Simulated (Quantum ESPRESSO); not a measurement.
Density of states of GaSe (P6_3/mmc, 8 atoms in the cell).

```xyz
8
Lattice="3.6986 0.0000 0.0000 -1.8493 3.2031 0.0000 0.0000 0.0000 16.2017" Properties=species:S:1:pos:R:3 pbc="T T T"
Ga     0.0000     2.1354     2.8538
Ga     1.8493     1.0677    13.3479
Ga     1.8493     1.0677    10.9546
Ga     0.0000     2.1354     5.2471
Se     0.0000     2.1354     9.8203
Se     1.8493     1.0677     6.3814
Se     1.8493     1.0677     1.7195
Se     0.0000     2.1354    14.4822
```

Method of the run: PBE, PseudoDojo standard norm-conserving (PBE) pseudopotentials (plane waves; Quantum ESPRESSO 7.5).

SCF settings: ecutwfc = 90 Ry; occupations = smearing; smearing = fermi-dirac; degauss = 0.0036749 Ry; potentials = {Ga: Ga.upf, Se: Se.upf}; K_POINTS = automatic 4 4 1 0 0 0; conv_thr = 1e-10 Ry; mixing_beta = 0.5. Keys of the DOS step: nscf.calculation = nscf; nscf.occupations = tetrahedra_opt; nscf.nbnd = 68; nscf.startingwfc = random; nscf.diago_thr_init = 1e-06; nscf.K_POINTS = automatic 10 10 3 0 0 0; dos.x.fildos = dos.dat; dos.x.Emin = -15 eV; dos.x.Emax = 30 eV; dos.x.DeltaE = 0.1 eV.

The starting cell comes from a database of computed structures (which also holds hypothetical and non-ambient phases and stackings), without a prior relaxation at this level. Its lattice was rescaled by a random factor within 2.5 % of one.

Total DOS (both spins), as means of the tabulated values in each energy bin; the zero is the program's Fermi level or highest filled level, and the curve is cut to this window:

```tsv
E (eV)	states/eV/cell
-7.80	3.29
-7.40	4.49
-7.00	3.25
-6.60	1.57
-6.20	1.07
-5.80	0.86
-5.40	1.04
-5.00	2.42
-4.60	6.42
-4.20	3.47
-3.80	4.96
-3.40	6.55
-3.00	8.32
-2.60	7.72
-2.20	5.12
-1.80	3.24
-1.40	2.36
-1.00	0.72
-0.60	0.50
-0.20	0.00
0.20	0.00
0.60	0.00
1.00	0.48
1.40	2.98
1.80	5.53
2.20	5.54
2.60	4.62
3.00	0.37
```

The gap on the 10 10 3 mesh of the DOS step is 1.31 eV.
